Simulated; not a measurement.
Start from ZnSiP2 in the chalcopyrite structure (space group I-42d, No. 122; a = 5.353 Å, c = 10.446 Å). Axes: x, y, z lie along a, b, c of the conventional cell.

Modification: a pure shear with ε_xz = ε_zx = -0.0095, atoms relaxed at fixed cell.

Levels (PAW, earlier PAW set): PBEsol (420 eV, no spin-orbit coupling); r2SCAN (500 eV, without spin-orbit coupling); HSE06 (420 eV, no spin-orbit coupling); PBEsol+SOC (420 eV, spin-orbit coupling included).

One geometry, relaxed with PBEsol, under each level:

The valence-band top lists the three highest levels at Γ (Kramers pairs under SOC), from the VBM.

| level | band gap | lowest conduction level above the VBM at special points | valence-band top at Γ | electron mass | pressure |
|---|---|---|---|---|---|
| PBEsol | 1.12 eV | Γ 1.12 eV; Y₂ 1.26 eV; C 1.47 eV; C₂ 1.47 eV | 0.00, -0.17, -0.21 eV | 1.4 mₑ along z, 0.25 mₑ across (at Γ) | 0.01 GPa |
| r2SCAN | 1.48 eV | Γ 1.48 eV; Y₂ 1.62 eV; C 1.81 eV; C₂ 1.81 eV | – | – | 0.99 GPa |
| HSE06 | 1.90 eV | Γ 1.90 eV; Y₂ 2.05 eV; C 2.30 eV | – | – | – |
| PBEsol+SOC | 1.11 eV | Γ 1.11 eV; Y₂ 1.26 eV; C 1.47 eV; C₂ 1.47 eV | 0.00, -0.16, -0.22 eV | 1.4 mₑ along z, 0.25 mₑ across (at Γ) | 0.00 GPa |

Single points use the geometry relaxed with PBEsol. Their cutoffs differ, which shifts pressures a little. Differences between runs with and without spin-orbit coupling are approximate. The cells carry an imposed strain or load. Effective masses come from finite differences of ±0.01 Å⁻¹. Stability against distortions was not tested. Labels are those of the standard path for the cell's own space group.
